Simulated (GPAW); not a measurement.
**A short convergence ladder for Fe (Im-3m, 1 atom in the cell)**

```
Fe
1.0
   -1.43070     1.43070     1.43070
    1.43070    -1.43070     1.43070
    1.43070     1.43070    -1.43070
Fe
1
Direct
  0.00000   0.00000   0.00000
```
Moments meant for the start (each program seeds them in its own way; μB, in the order of the atoms Fe): 2.5.

Base method: PBE, GPAW PAW datasets PBE (gpaw-data 1.0.1) (plane waves; GPAW).

Base settings: spinpol = true; mode = pw; ecut = 850 eV; xc = PBE; kpts = 6 6 6; mesh shift (steps) = 0 0 0; occupations.name = methfessel-paxton; occupations.width = 0.1 eV; occupations.order = 0; nbands = -5.

**The relaxed cell against the cutoff**

In this ladder: optimizer = BFGS; fmax = 0.05 eV/Å.

The mesh stays at the base's, so the ladder's end is converged at best in this setting alone.

Only quantities that move along the ladder and can be compared are tabulated.

| ecut | relaxed volume (Å³/atom) | relaxation steps |
|---|---|---|
| 425 eV | 11.193 | 2 |
| 510 eV | 11.426 | 2 |
| 595 eV | 11.470 | 2 |
| 720 eV | 11.428 | 2 |
| 850 eV | 11.454 | 2 |
| 1020 eV | 11.479 | 2 |
| 1275 eV | 11.481 | 2 |
| 1700 eV | 11.481 | 2 |

Coarsest ecut that holds the relaxed volume within 0.023 Å³/atom of the last step, with all finer ones: 1020 eV; the step before is off by 0.027 Å³/atom.

At the lowest cutoff the cell relaxes to a volume 2.5 % smaller than at the highest.

On the base run: the starting cell has typed, rounded lattice constants, without a prior relaxation at this level. Its lattice was rescaled by up to half a per cent. With one magnetic atom in the cell only a parallel order is possible. Without a gap this mesh is coarse (it stands for a supercell whose shortest vector is 15 Å).
